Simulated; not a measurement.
Functionals compared on the unreconstructed (110) surface of bcc Mo, in the program (plane waves, PAW). The structure was relaxed with PBE; the other rows are single points on it. Cutoff 420 eV (500 eV for r2SCAN).

Slab: 2x2 surface cell, 16 atoms in four layers, 6.5 Å thick at the start (thin: gaps and levels are the slab's own); k 6x6x1, smearing 0.1 eV, dipole-corrected; 8 atoms held, the rest relaxed; start symmetry kept, larger cells not searched; no spin, no spin-orbit, no U. These notes are the PBE run's.

| functional | work function of the top face (eV) | rough cost of the single point |
|---|---|---|
| PBE | 4.59 | – |
| RPBE | 4.44 | about 60 core-seconds (a rough figure) |
| r2SCAN | 4.63 | roughly 2.3 core-minutes |

The program is an electronic-structure code.
